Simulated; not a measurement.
Level of theory: PBE (plane waves to 420 eV, PAW).

Plane-averaged electrostatic potential energy along the normal, in eV from the Fermi level, for CH3 on the 1x1 (100) surface of fcc Cu, one in a 2x2 cell, started at the site 'hollow Cu-Cu-Cu-Cu over Cu at depth 1.8 Å':

```
z (Å)  V (eV)
-----  ------
5.17     4.51
5.44     4.51
5.72     4.51
5.99     4.51
6.26     4.50
6.53     4.49
6.81     4.48
7.08     4.45
7.35     4.39
7.62     4.27
7.89     4.02
8.17     3.53
8.44     2.56
8.71     0.34
8.98    -5.23
9.26   -11.43
9.53   -14.17
9.80   -12.92
10.07   -8.07
10.34   -2.92
10.62   -3.69
10.89   -9.38
11.16  -13.71
11.43  -14.25
11.71  -10.87
11.98   -4.90
12.25   -1.64
12.52   -4.90
12.79  -10.84
13.07  -14.20
13.34  -13.65
13.61   -9.31
13.88   -3.64
14.16   -2.76
14.43   -7.51
14.70  -12.48
14.97  -14.10
15.24  -11.72
15.52   -5.97
15.79   -0.47
16.06    1.70
16.33    1.49
16.61    0.30
16.88   -0.69
17.15   -0.96
17.42    1.19
17.69    2.98
17.97    3.56
18.24    3.80
18.51    3.90
18.78    3.94
19.06    3.96
19.33    3.97
19.60    3.97
19.87    3.98
20.14    3.98
20.42    3.98
20.69    3.98
20.96    3.98
21.23    3.98
21.51    3.98
```

Slab: 20 atoms, 5.3 Å thick at the start under the adsorbate (thin: gaps and levels are the slab's own); k 6x6x1, smearing 0.1 eV, dipole-corrected; 8 atoms held, the rest relaxed; held to the start's symmetry, so lower structures may exist; spin-polarised, no spin-orbit, no U, no dispersion correction. The starting moment vanished. At the end it is bonded to 2 Cu. In PBE it is, or lies within 0.03 eV of, the lowest of the starts that converged.

**Question.** The surface cell has an area of 26.35 Å². What dipole along the normal does the step between the two vacuum levels imply?

**Answer.** the top vacuum level lies 0.53 eV below the bottom one; p = −ε₀ A ΔV (ε₀ = 0.005526 e/(V·Å)) gives 0.08 e·Å a cell.
